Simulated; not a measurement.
Consider the formation energy of SiC12 (P6/mmm) from the elements. Reaction: Si (diamond) + 12 C (graphite) → SiC12 (P6/mmm). A negative value means that the right-hand side lies lower. The value is per atom of the solid.

SiC12 (P6/mmm), 13 atoms in the cell; this is a structure built by hand that this text hasn't matched to a measured one, run with no starting moments, though its Si atoms, far from all neighbours, may carry a moment that would lower the formation energy, k-point mesh 12×12×4 on the run's own vectors.
```xyz
13
Lattice="4.2674 0.0000 0.0000 -2.1337 3.6957 0.0000 0.0000 0.0000 8.8506" Properties=species:S:1:pos:R:3 pbc="T T T"
C      1.4233     0.0000     7.1547
C      2.8442     0.0000     7.1547
C      3.5558     1.2326     7.1547
C      2.8454     2.4631     7.1547
C      0.7116     1.2326     7.1547
C      1.4221     2.4631     7.1547
C      1.4233     0.0000     1.6959
C      2.8442     0.0000     1.6959
C      3.5558     1.2326     1.6959
C      2.8454     2.4631     1.6959
C      0.7116     1.2326     1.6959
C      1.4221     2.4631     1.6959
Si     0.0000     0.0000     4.4253
```

Si (diamond, Fd-3m), 2 atoms in the cell, k-point mesh 10×10×10 on the run's own vectors. Conventional cell: a = b = c = 5.421 Å, α = β = γ = 90.00°.

C (graphite, P6₃/mmc), 4 atoms in the cell, k-point mesh 18×18×6 on the run's own vectors. Conventional cell: a = b = 2.4650 Å, c = 6.7419 Å, α = β = 90.00°, γ = 120.00°.

All numbers come from an electronic-structure code, plane waves with PAW, the program's default PAW set, cutoff 420 eV, 500 eV for r2SCAN. The structures are at rest with PBE+D3(BJ); other levels are single points on them. Neutral cells; Fermi-Dirac smearing of at most 0.05 eV in the solids, energies taken to zero width. The lattices are those relaxed with PBE+D3(BJ), so at other levels the solids can be strained, which adds to the spread. A dispersion term (D3(BJ), or D4 for r2SCAN) was computed beside these levels and is taken off wherever the name lacks it. No zero-point or thermal terms. The structures are the rest points that the relaxations reached, not proven lowest.

Task: Predict the value from r2SCAN+D4.

Result: 0.33 eV/atom, for Si (diamond) + 12 C (graphite) → SiC12 (P6/mmm).

Task: List the value at the remaining levels and say how far they part.

Result: 
```tsv
Method	value (eV/atom)	less r2SCAN+D4
PBE+D3(BJ)	0.30	-0.03
r2SCAN	0.33	0.00
```

The levels shown span 0.03 eV/atom, from PBE+D3(BJ) (0.30) to r2SCAN (0.33).
